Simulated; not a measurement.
Start from ZnS in the wurtzite structure (space group P6_3mc, No. 186; a = 3.845 Å, c = 6.305 Å). Axes: x lies along a and z along c of the hexagonal cell.

The values are results of DFT with PBE, PAW potentials and a 420 eV plane-wave cutoff, spin-orbit coupling left out, not measurements.

The change: tensor shear ε_xz = +1.33 % (engineering shear γ = 0.0266), atoms relaxed at fixed cell.

Task: Predict the stress tensor and what it implies for the stiffness.

Result: Stress of the strained cell less that of the base (GPa, compression positive):
```
  -0.02    0.00   -0.74
   0.00    0.01    0.00
  -0.74    0.00    0.01
```

Then −Δσ/γ with γ = 2ε = 0.0266 gives secant stiffness values (nonlinear terms included at this strain): C55 ≈ 28 GPa.

No phonon test of stability was made.
